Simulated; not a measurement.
```
CELL_PARAMETERS angstrom
      3.86814     0.00000     0.00000
     -1.93407     3.34991     0.00000
      0.00000     0.00000    19.09975
ATOMIC_POSITIONS crystal
  Sn 0.00000 0.00000 0.50000
  Se 0.33333 0.66667 0.58352
  Se 0.66667 0.33333 0.41648
```

Computed with HSE06, rigid bands (plane waves, PAW, scalar-relativistic). Geometry: cell and atoms relaxed with PBE.

Problem. Predict the electron conductivity mass (n e² τ/σ) at 300 K, by direction if it differs.

Solution. 0.32 mₑ.

Problem. And the band gap?

Solution. 1.41 eV at this level.

Rigid bands, one relaxation time for all states, no polarons. Spin-orbit coupling is left out; where it splits the top of the valence band it changes the hole mass and lowers the gap. Geometry: cell and atoms relaxed with PBE.

Model free-standing layer, not matched to a measured one here: monolayer SnSe2.
